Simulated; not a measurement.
Input and output of a zone-centre phonon calculation for LuBr₃ (P6_3/mmc, 8 atoms in the cell).

Level of theory: LDA (PW92), default PAW files made with PBE (plane waves).

```
LuBr3
1.0
   10.17123     0.00000     0.00000
   -5.08562     8.80855     0.00000
    0.00000     0.00000     3.64346
Lu Br
2 6
Direct
  0.33333   0.66667   0.75000
  0.66667   0.33333   0.25000
  0.21557   0.43115   0.25000
  0.78443   0.56885   0.75000
  0.78443   0.21557   0.75000
  0.21557   0.78443   0.25000
  0.56885   0.78443   0.25000
  0.43115   0.21557   0.75000
```

Reference input (self-consistent single point, DFT, LDA (PW92), plane waves, default PAW files made with PBE): basis.ecutwfc = 420 eV; kpoints.mp_grid.grid = 2 2 5; hamiltonian.xc = lda; hamiltonian.pseudopotentials = {kind: paw} (the program's default PAW files); scf.occupations.method = fixed. This run's input differs from it in these lines:

```diff
@@ -23,6 +23,7 @@
   occupations: { method: fixed }
-output:
-  forces: true
-  eigenvalues: true
-  stress: true
+  convergence: { dr2_threshold: 1.0e-03 eV }
+phonons:
+  method: dfpt
+  dielectric: true
+  rigid_motions: translations
```

The program printed (abridged):

```
SCF iter   1: F=—  HF=-45162.562811 eV  |F-HF|=—  |Δ(HF+E_count)|=         —  Δρ=3.82e-3  dr2=4.42e-2  ethr=1.77e-3  ⟨swp⟩=5.2  Hψ=2399  notcnv=0  defer=91
all-band conjugate gradients solve this SCF's bands
preconditioner: auto → Resta (q_TF=auto, 2.209 Å⁻¹)
SCF iter   2: F=—  HF=-45162.557958 eV  |F-HF|=—  |Δ(HF+E_count)|=   4.85e-3  Δρ=2.30e-3  dr2=1.48e-2  ethr=4.80e-5  ⟨swp⟩=3.2  Hψ=1357  notcnv=0  defer=92
   [... lines left out ...]
SCF iter   5: F=—  HF=-45162.554186 eV  |F-HF|=—  |Δ(HF+E_count)|=   5.97e-5  Δρ=1.31e-4  dr2=6.39e-5  ethr=4.37e-7  ⟨swp⟩=2.2  Hψ=1293  notcnv=0  defer=96
SCF iter   6: F=-45162.554156 eV  HF=-45162.554162 eV  |F-HF|=5.76e-6  |Δ(HF+E_count)|=   2.46e-5  Δρ=3.68e-5  dr2=6.99e-6  ethr=6.94e-8  ⟨swp⟩=24.7  Hψ=10842  notcnv=0
solved again in the potential of the output density, both published band edges hold within their bars, but not every published eigenvalue does …
SCF 1 converged in 6 iterations: F = -45162.554156 eV  dr2 = 6.99e-6
the response reads at least the filled bands of the reference SCF and the lowest empty band at each k-point, and that SCF's band table does not vouch for those …
DFPT response loops at q = (0, 0, 0) (fractional) …
DFPT response loops at Γ: preconditioner auto → none (the input reference at scf.mixing.eps_inf says where Resta's filter doesn't serve); β = 0.50 …
── the response to a field inside a basis, on 4×4×10 k-points: an SCF that follows is theirs, and a resumed run solves both again ──
   [... lines left out ...]
Crystal: 8 atoms, lattice volume = 326.431 Å³
WARN: field response: ε∞ stands inside a basis, on 4×4×10 points …
Free energy (F): -45162.554156 eV
Fermi energy:    1.152418 eV
   [... lines left out ...]
          4.58      2             0.0000
         11.67      1             0.0000
         12.98      1             0.0000
   [... 13 lines left out ...]
  optical modes at Γ + LO–TO along q̂ = [0.0000, 0.0000, 1.0000]:
      ω (cm⁻¹)  modes    IR ((D/Å)²/amu)
          4.58      2             0.0000
         11.67      1             0.0000
         12.98      1             0.0000
   [... 11 lines left out ...]
```

The run took 12 SCF iterations in all, over two SCFs (the second on the denser k-points of the field response).

Summary of the result:
- Free energy E − TS (on the zero of these files): -45162.5542 eV
- Top of the valence band (on the code's own zero): 1.15 eV
- Gap on the k-point mesh: 2.74 eV
- Zone-centre frequencies (cm⁻¹; negative means imaginary): 0, 0, 0, 5, 5, 12, 13, 26, 81, 81, 81, 81, 87, 87, 90, 90, 106, 107, 172, 172, 182, 182, 187, 187
- ε∞ from the field response on 4×4×10 k-points (xx, yy, zz): 2.47, 2.47, 3.86
- Born charges on the same 4×4×10 k-points (mean of the diagonal, e): Lu 2.78, Lu 2.78, Br -0.93, Br -0.93, Br -0.93, Br -0.93, Br -0.93, Br -0.93

The starting cell comes from a database of computed structures (which also holds hypothetical and non-ambient phases and stackings), without a prior relaxation at this level: forces of up to 0.33 eV/Å remain on the atoms, so the frequencies, the softest above all, aren't those of the relaxed crystal. Its lattice was rescaled by up to half a per cent. Spin-orbit coupling is off. The frequencies listed for the zone centre hold no LO-TO term.

Cost on one core of a shared machine: roughly 9 min.

Keys are those of the program.
